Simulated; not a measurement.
For PbI₂ (P6₃mc, No. 186), PBE (plane waves, PAW) gives:

| Property | Result |
|---|---|
| lattice constant a | 4.674 Å |
| c axis length | 15.630 Å |
| cohesive energy | 2.53 eV/atom |

**Question.** What does PBE-D3(BJ) (plane waves, PAW) give for the same quantities?

**Answer.** 
- lattice constant a: 4.556 Å (shrinks by 2.5 %)
- lattice parameter c: 14.012 Å (shrinks by 10 %)
- cohesive energy: 2.81 eV/atom (increases by 0.28 eV/atom)

Changes are worked out from the printed values.

Unless a cell is named, each level is at its own relaxed cell (PBE 49.28, PBE-D3(BJ) 41.98 Å³/atom).

Levels without +SOC leave out spin–orbit coupling, which shifts energies and cells of such heavy elements.

Caveats: for a layered or molecular solid the relaxed cell lies over 5 % above the published volume, where the minimum can be shallow (PBE); the cell comes from a level without a dispersion term, which matters for the spacing of layers, chains or molecules (PBE). The program's density-functional and Hartree–Fock values are scalar-relativistic unless marked +SOC, with PAW data made under PBE.
